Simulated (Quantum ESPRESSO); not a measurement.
**Input and output of a self-consistent single point for a (110) slab of CsO2 (cut from a parent of space group no. 139; 6 atoms in the cell) (Quantum ESPRESSO)**

Level of theory: PBEsol, GBRV 1.5 ultrasoft (PBESOL) pseudopotentials (plane waves; Quantum ESPRESSO).

This input was run:

```fortran
&CONTROL
    calculation = 'scf'
    prefix = 'cso2'
    outdir = './tmp/'
    pseudo_dir = './'
    tprnfor = .true.
    tstress = .true.
/
&SYSTEM
    ibrav = 0
    nat = 6
    ntyp = 2
    ecutwfc = 40
    ecutrho = 200
    occupations = 'smearing'
    smearing = 'fermi-dirac'
    degauss = 0.0073499
/
&ELECTRONS
    conv_thr = 1e-8
    mixing_beta = 0.5
    mixing_mode = 'local-TF'
/
ATOMIC_SPECIES
Cs   132.9055  cs_pbesol_v1.uspp.F.UPF
O     15.9990  o_pbesol_v1.2.uspp.F.UPF
CELL_PARAMETERS {angstrom}
   4.7770130542    -0.0000000267     0.0000000000
  -4.0134630365     4.7155959689     0.0000000000
   0.0000000000     0.0000000000    17.0960890000
ATOMIC_POSITIONS {angstrom}
Cs    2.7702815360    2.3577979578    6.9999936410
Cs    0.0000000000    0.0000000000   10.0960953590
O     0.2519344236    4.2801578154    6.9999936410
O     0.5116155941    0.4354381268    6.9999936410
O     2.2586659419    1.9223598309   10.0960953590
O    -1.4951159242    2.7932361113   10.0960953590
K_POINTS {automatic}
4 4 1  0 0 0
```

Output, abridged:

```
     Message from routine setup:
     using ibrav=0 with symmetry is DISCOURAGED, use correct ibrav instead
     G-vector sticks info
     --------------------
     sticks:   dense  smooth     PW     G-vecs:    dense   smooth      PW
     Sum        1289    1029    327               124185    88803   15447

     bravais-lattice index     =            0
     lattice parameter (alat)  =       9.0272  a.u.
     unit-cell volume          =    2598.8809 (a.u.)^3
     number of atoms/cell      =            6
     number of atomic types    =            2
     number of electrons       =        42.00
     number of Kohn-Sham states=           25
     kinetic-energy cutoff     =      40.0000  Ry
     charge density cutoff     =     200.0000  Ry
     scf convergence threshold =      1.0E-08
     mixing beta               =       0.5000
     number of iterations used =            8  local-TF  mixing
     Exchange-correlation= SLA  PW   PSX  PSC
                           (   1   4  10   8   0   0   0)

     crystal axes: (cart. coord. in units of alat)
               a(1) = (   1.000000  -0.000000   0.000000 )
               a(2) = (  -0.840162   0.987143   0.000000 )
               a(3) = (   0.000000   0.000000   3.578824 )

     reciprocal axes: (cart. coord. in units 2 pi/alat)
               b(1) = (  1.000000  0.851104 -0.000000 )
               b(2) = (  0.000000  1.013024 -0.000000 )
               b(3) = ( -0.000000 -0.000000  0.279421 )

     ./cs_pbesol_v1.uspp.F.UPF
     Pseudo is Ultrasoft + core correction, Zval =  9.0
     Using radial grid of  905 points,  6 beta functions with:
     Q(r) pseudized with  6 coefficients,  rinner =    1.500   1.500   1.500
                                                       1.500   1.500

     ./o_pbesol_v1.2.uspp.F.UPF
     Pseudo is Ultrasoft + core correction, Zval =  6.0
     Using radial grid of  737 points,  5 beta functions with:
     Q(r) pseudized with  8 coefficients,  rinner =    0.900   0.900   0.900
                                                       0.900   0.900

     atomic species   valence    mass     pseudopotential
     Cs                9.00   132.90550     Cs( 1.00)
     O                 6.00    15.99900     O ( 1.00)

      4 Sym. Ops., with inversion, found ( 2 have fractional translation)

   Cartesian axes

     site n.     atom                  positions (alat units)
         1        Cs     tau(   1) = (   0.5799192   0.4935716   1.4653495  )
         2        Cs     tau(   2) = (   0.0000000   0.0000000   2.1134745  )
         3        O      tau(   3) = (   0.0527389   0.8959904   1.4653495  )
         4        O      tau(   4) = (   0.1070995   0.0911528   1.4653495  )
         5        O      tau(   5) = (   0.4728197   0.4024188   2.1134745  )
         6        O      tau(   6) = (  -0.3129813   0.5847244   2.1134745  )

     number of k points=    10  Fermi-Dirac smearing, width (Ry)=  0.0073
                       cart. coord. in units 2pi/alat
        k(    1) = (   0.0000000   0.0000000   0.0000000), wk =   0.1250000
        k(    2) = (   0.0000000   0.2532561   0.0000000), wk =   0.2500000
        k(    3) = (  -0.0000000  -0.5065121   0.0000000), wk =   0.1250000
   [... 7 lines left out ...]

     Dense  grid:   124185 G-vectors     FFT dimensions: (  45,  54, 150)

     Smooth grid:    88803 G-vectors     FFT dimensions: (  40,  48, 135)

     Initial potential from superposition of free atoms

     starting charge      41.9245, renormalised to      42.0000

     negative rho (up, down):  5.097E-04 0.000E+00

     Self-consistent Calculation

     iteration #  1     ecut=    40.00 Ry     beta= 0.50
     Davidson diagonalization with overlap
     ethr =  1.00E-02,  avg # of iterations =  2.1

     negative rho (up, down):  3.944E-07 0.000E+00

     total energy              =    -254.50155332 Ry
     estimated scf accuracy    <       0.47816163 Ry

     iteration #  2     ecut=    40.00 Ry     beta= 0.50
     Davidson diagonalization with overlap
     ethr =  1.14E-03,  avg # of iterations =  2.0

     total energy              =    -254.46442741 Ry
     estimated scf accuracy    <       0.18176029 Ry

     iteration #  3     ecut=    40.00 Ry     beta= 0.50
     Davidson diagonalization with overlap
     ethr =  4.33E-04,  avg # of iterations =  4.8

     total energy              =    -254.47473065 Ry
     estimated scf accuracy    <       0.04531743 Ry

   [... 11 blocks of this kind left out ...]

     iteration # 15     ecut=    40.00 Ry     beta= 0.50
     Davidson diagonalization with overlap
     ethr =  1.22E-10,  avg # of iterations =  2.0

     negative rho (up, down):  8.077E-04 0.000E+00

     total energy              =    -254.46813469 Ry
     estimated scf accuracy    <       0.00000001 Ry

     iteration # 16     ecut=    40.00 Ry     beta= 0.50
     Davidson diagonalization with overlap
     ethr =  3.09E-11,  avg # of iterations =  2.0

     negative rho (up, down):  8.070E-04 0.000E+00

     End of self-consistent calculation

          k = 0.0000 0.0000 0.0000 ( 11055 PWs)   bands (ev):

   -23.8004 -23.7495 -21.6708 -21.6581 -14.6937 -14.6484  -9.0020  -8.8399
    -8.5697  -8.4868  -8.3053  -8.3046  -7.2336  -7.1433  -5.8652  -5.6009
    -5.4663  -5.3528  -1.4911  -1.2573  -0.9219  -0.6836   2.1414   2.5667
     3.1552

          k = 0.0000 0.2533 0.0000 ( 11091 PWs)   bands (ev):

   -23.7769 -23.7404 -21.6889 -21.6795 -14.6837 -14.6510  -8.9539  -8.8393
    -8.7186  -8.6100  -8.4963  -8.4501  -6.7269  -6.6866  -5.8525  -5.7650
    -5.6596  -5.6548  -1.1925  -1.0298  -0.9112  -0.7392   2.5647   2.8943
     3.5635

   [... 8 blocks of this kind left out ...]

     the Fermi energy is    -0.7296 ev

!    total energy              =    -254.46813469 Ry
     estimated scf accuracy    <          1.9E-09 Ry
     smearing contrib. (-TS)   =      -0.02602023 Ry
     internal energy E=F+TS    =    -254.44211446 Ry

     The total energy is F=E-TS. E is the sum of the following terms:
     one-electron contribution =    -759.69215247 Ry
     hartree contribution      =     391.73675699 Ry
     xc contribution           =     -88.40460184 Ry
     ewald contribution        =     201.91788286 Ry

     convergence has been achieved in  16 iterations

     negative rho (up, down):  8.070E-04 0.000E+00

     Forces acting on atoms (cartesian axes, Ry/au):

     atom    1 type  1   force =     0.00000000    0.00000000    0.00381742
     atom    2 type  1   force =     0.00000000    0.00000000   -0.00381742
     atom    3 type  2   force =     0.00691799    0.00588829    0.00336575
     atom    4 type  2   force =    -0.00691799   -0.00588829    0.00336575
     atom    5 type  2   force =     0.00691799    0.00588829   -0.00336575
     atom    6 type  2   force =    -0.00691799   -0.00588829   -0.00336575

     Total force =     0.020114     Total SCF correction =     0.000108

     negative rho (up, down):  8.070E-04 0.000E+00
          total   stress  (Ry/bohr**3)                   (kbar)     P=       -6.75
  -0.00005706  -0.00000565   0.00000000           -8.39       -0.83        0.00
  -0.00000565  -0.00005523   0.00000000           -0.83       -8.12        0.00
   0.00000000   0.00000000  -0.00002528            0.00        0.00       -3.72

   JOB DONE.
```

The run converged in 16 iterations.

The starting cell comes from a database of computed structures (which also holds hypothetical and non-ambient phases and stackings), without a prior relaxation at this level. The slab is cut from that crystal, and its faces are unrelaxed. Its lattice was rescaled by up to half a per cent. Spin polarisation is off, though each superoxide ion (O2⁻) has an unpaired electron, in the bulk as well as at the faces. The energy, forces and bands are thus those of a non-magnetic state, and its lack of a gap doesn't show that CsO2 is a metal.

Cost on one core of a shared machine: roughly 4 min.
